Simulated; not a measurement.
# Variants of one calculation on a (101) slab of VN (cut from a parent of space group no. 225; 24 atoms in the cell)

```
CELL_PARAMETERS angstrom
      4.06306     0.00000     0.00000
      0.00000     5.74603     0.00000
      0.00000     0.00000    21.29190
ATOMIC_POSITIONS crystal
  V  0.00000 0.45833 0.39726
  V  0.50000 0.20833 0.32876
  V  0.00000 0.95833 0.39726
  V  0.50000 0.70833 0.32876
  V  0.00000 0.95833 0.53424
  V  0.50000 0.70833 0.46575
  V  0.00000 0.45833 0.53424
  V  0.50000 0.20833 0.46575
  V  0.00000 0.45833 0.67124
  V  0.50000 0.20833 0.60274
  V  0.00000 0.95833 0.67124
  V  0.50000 0.70833 0.60274
  N  0.00000 0.70833 0.32876
  N  0.50000 0.95833 0.39726
  N  0.00000 0.20833 0.32876
  N  0.50000 0.45833 0.39726
  N  0.00000 0.20833 0.46575
  N  0.50000 0.45833 0.53424
  N  0.00000 0.70833 0.46575
  N  0.50000 0.95833 0.53424
  N  0.00000 0.70833 0.60274
  N  0.50000 0.95833 0.67124
  N  0.00000 0.20833 0.60274
  N  0.50000 0.45833 0.67124
```

Base run A: the program with PBE, PAW files, self-consistent single point.

Its settings: basis.ecutwfc = 420 eV; kpoints.mp_grid.grid = 7 5 1; hamiltonian.xc = pbe; hamiltonian.pseudopotentials = {kind: paw} (the program's default PAW files); scf.occupations.method = fermi_dirac; scf.occupations.width = 0.05 eV; efield.axis = 3; efield.dipole_correction = true.

The starting cell comes from a database of computed structures (which also holds hypothetical and non-ambient phases and stackings), without a prior relaxation at this level. The slab is cut from that crystal, and its faces are unrelaxed. Its lattice was rescaled in the plane by a random factor within 2.5 % of one. Spin polarisation is off, so a magnetic state, if there is one, cannot be reached. In the base run, forces exceed 1 eV/Å.

ΔF is the free energy per atom less that of run A. 

Run A gave: largest force (eV/Å) 2.881; k-points 12.

Runs:
- B: kpoints.mp_grid.grid: 7 5 1 → 4 3 1; kpoints.mp_grid.shift: default → 0.5 0.5 0
- C: crystal.symmetry.detect: default → false
- D: vacuum of 12 angstrom (first run: 14 Å)
- E: efield.axis: 3 → default; efield.dipole_correction: true → default
- F: kpoints.mp_grid.grid: 7 5 1 → 6 4 1
- G: scf.mixing.preconditioner: default (the program chose LDOS) → none
- H: scf.mixing.algorithm: default (the program chose MSR1) → anderson; scf.mixing.beta: default → 0.2
- I: scf.mixing.algorithm: default (the program chose MSR1) → msr1; scf.mixing.ndim: default → 12

Q: What does run F change against A?

A: The free energy falls by 1.6 meV/atom and the largest force goes from 2.881 to 2.835 eV/Å.

| run | ΔF (meV/atom) | largest force (eV/Å) | k-points |
|---|---|---|---|
| A | 0.00 | 2.881 | 12 |
| B | -2.3 | 2.810 | 4 |
| C | 0.00 | 2.881 | 18 |
| D | 0.01 | 2.881 | 12 |
| E | 0.00 | 2.881 | 12 |
| F | -1.62 | 2.835 | 12 |
| G | 0.00 | 2.881 | 12 |
| H | 0.00 | 2.881 | 12 |
| I | 0.00 | 2.881 | 12 |

Keys are those of the program.
